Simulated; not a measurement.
The parent structure is PbO (space group P4/nmm, No. 129; a = 4.034 Å, c = 4.994 Å; layered, stacked along the Cartesian z axis). Axes: x, y, z lie along a, b, c of the conventional cell.

Computed with PBE-D3(BJ)/PAW, no spin-orbit coupling.

Strains are applied to the cell and any free atomic positions relax.

One change was made to it. Results:

```json
[
 {"quantity": "energy relative to the base (free energy F)", "base": "0 meV/atom", "after": "+0.6 meV/atom"},
 {"quantity": "pressure (mean of the normal stresses, compression positive)", "base": "0.01 GPa", "after": "0.60 GPa"}
]
```

### Question
What was done to the base?
(A) uniaxial strain ε_xx = −3.00 %
(B) uniaxial strain ε_xx = −2.40 %
(C) uniaxial strain ε_xx = −1.80 %
(D) uniaxial strain ε_xx = −1.20 %

### Answer
D, uniaxial strain ε_xx = −1.20 %. For comparison, the pressure in the other runs: uniaxial strain ε_xx = −1.80 % gives 0.92 GPa; uniaxial strain ε_xx = −3.00 % gives 1.58 GPa; uniaxial strain ε_xx = −2.40 % gives 1.24 GPa.

Stability against distortions was not tested. The program warned that a D3 coordination switch lies within reach, so dispersion energies are less smooth here.
